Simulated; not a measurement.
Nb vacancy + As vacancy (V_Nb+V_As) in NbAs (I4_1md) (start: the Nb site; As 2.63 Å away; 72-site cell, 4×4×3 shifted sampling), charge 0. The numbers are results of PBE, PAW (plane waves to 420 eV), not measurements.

```
Quantity                                            Value
----------------------------------------  ---------------
total energy of the defect cell           -329337.9103 eV
total energy of the perfect cell          -338753.0102 eV
μ(As) in rhombohedral As, atoms added −1    -4856.1362 eV
μ(Nb) in bcc Nb, atoms added −1             -4552.2822 eV
Δμ(As), As-rich                                  0.000 eV
Δμ(Nb), As-rich                                 -1.385 eV
```

### Question
Work out the formation energy.

### Answer
E_f = E(defect) − E(perfect) − Σ n μ = 9415.100 − (9409.803) = 5.30 eV.
